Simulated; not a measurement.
Band offset of BP/GaN (001) on BP by the potential line-up, from a (001) superlattice of 6 double layers of BP and 6 of GaN (both in the zinc blende type), in-plane lattice that of BP; the first cation plane of GaN is replaced by that of BP, so both interfaces are alike; the cell holds B7P6N6Ga5 (GaN held in this type, which need not be the stable form). Offsets are the edge of GaN less that of BP.

Levels used, each named beside its values: PBE (plane waves to 420 eV, PAW); HSE06 (plane waves to 420 eV, PAW). Geometries and values that name no level are of the first. Scalar-relativistic, without spin–orbit coupling; PBE gaps are too small against experiment. Its k-point mesh 7×7×1, Fermi–Dirac width 0.01 eV. HSE06 ran on meshes of its own (6×6×5); its edges and gaps are taken over the mesh and over extra points off it, mostly where PBE has its edges.

| quantity (eV) | BP | GaN |
|---|---|---|
| valence edge over the bulk's mean potential (HSE06) | 6.883 | 3.291 |
| conduction edge over the same (HSE06) | 8.855 | 6.042 |

In the superlattice the mean electrostatic potential energy in GaN lies +1.963 eV against that in BP (PBE).

Question: Work out the offsets.

Answer: Valence: 3.291 − (6.883) + (+1.963) = -1.63 eV. Conduction: 6.042 − (8.855) + (+1.963) = -0.85 eV.
